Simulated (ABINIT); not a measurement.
## A worked fit of the energy against the cutoff, with one run withheld: the (001) slab of Re (cut from a parent of space group no. 194; 4 atoms in the cell)

```yaml
crystal:
  lattice:
    - [2.74620, 0.00000, 0.00000]
    - [-1.37310, 2.37828, 0.00000]
    - [0.00000, 0.00000, 20.65661]
  atoms:
    - { symbol: Re, position: [0.66667, 0.33333, 0.44629] }
    - { symbol: Re, position: [0.33333, 0.66667, 0.33887] }
    - { symbol: Re, position: [0.66667, 0.33333, 0.66112] }
    - { symbol: Re, position: [0.33333, 0.66667, 0.55371] }
```

Method of the run: PBE, PAW (JTH v2.0 PBE PAW) (plane waves; ABINIT).

Base settings: pseudos = [Re.GGA_PBE-JTH.xml]; ecut = 20 Ha; pawecutdg = 40 Ha; pawxcdev = 0; ixc = 11; occopt = 7; tsmear = 0.1 eV; ngkpt = 6 6 1; nshiftk = 1; shiftk = 0 0 0.

The last step of the ladder, which sets the zero, is ecut = 40 Ha.

The starting cell has typed, rounded lattice constants, without a prior relaxation at this level. The slab is cut from that crystal, and its faces are unrelaxed. Its lattice was rescaled by up to half a per cent. Spin polarisation is off. Forces in the cell shown exceed 1 eV/Å. Without a gap this mesh is coarse (it stands for a supercell whose shortest in-plane vector is 16 Å).

An empirical form for the window shown: the miss falls exponentially with the largest wave vector, which goes as √cutoff: ln(ΔF) = a + b·√cutoff.

```
ecut   √cutoff (√Ha)  F less the last step's (meV/atom)  ln of it
-----  -------------  ---------------------------------  --------
12 Ha          3.464                             339.16     5.826
14 Ha          3.742                                  ?         ?
17 Ha          4.123                              72.97     4.290
20 Ha          4.472                              32.12     3.469
24 Ha          4.899                              13.97     2.637
```

Task: Fit the line to the 4 rows given and predict the withheld one.

Result: Means: x̄ = 4.2395, ȳ = 4.0555. Σ(x − x̄)(y − ȳ) = -2.472 and Σ(x − x̄)² = 1.104, so b = -2.239 and a = ȳ − b·x̄ = 13.548; ΔF halves for each 0.31 in √cutoff. The largest residual of the fitted rows is 0.066. At x = 3.742 the line gives 5.170, that is 176 meV/atom. The run gave 190.79 meV/atom, a miss of 14.79 meV/atom (8 %). The table is a window of a longer ladder. The rows were chosen because the form fits them, the withheld one included, so this shows the method and is no test of the form.

Left out of this page: 1 run of the series outside the window shown, repeating another row's setting, or not comparable.
